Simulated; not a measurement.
GaP in the zinc blende type, held in plane at the (001) lattices named and relaxed along the normal at PBE; compressive side, with one row (AlP) at almost no strain, slightly tensile. Left out are strains over 5 %, unequal in-plane strains and gaps under 0.1 eV.

Computed with PBE (plane waves to 420 eV, PAW). No spin–orbit coupling; PBE gaps are too small against experiment.

```json
[
 {"in-plane lattice of": "Si -3 %", "in-plane strain (%)": "-3.610", "PBE gap (eV)": "1.25"},
 {"in-plane lattice of": "GaP -3 %", "in-plane strain (%)": "-2.990", "PBE gap (eV)": "1.32"},
 {"in-plane lattice of": "Si -2 %", "in-plane strain (%)": "-2.610", "PBE gap (eV)": "1.36"},
 {"in-plane lattice of": "GaP -2 %", "in-plane strain (%)": "-1.990", "PBE gap (eV)": "1.43"},
 {"in-plane lattice of": "Si -1 %", "in-plane strain (%)": "-1.620", "PBE gap (eV)": "1.47"},
 {"in-plane lattice of": "GaP -1 %", "in-plane strain (%)": "-0.9900", "PBE gap (eV)": "1.54"},
 {"in-plane lattice of": "Si", "in-plane strain (%)": "-0.6300", "PBE gap (eV)": "withheld"},
 {"in-plane lattice of": "AlP", "in-plane strain (%)": "0.04000", "PBE gap (eV)": "1.57"}
]
```

Problem. Fit y = a + b x to the rows shown by least squares, with x the second column and y the third, and predict the withheld row.

Solution. The fit gives a = 1.602 and b = 0.0924, with a root-mean-square miss of 0.021 on the rows shown. At x = -0.6300 it predicts 1.54; the run gives 1.58, a miss of -0.04. The gap rises steadily as the compression is eased but levels off near zero strain, so one straight line through all the rows falls short at the bend.
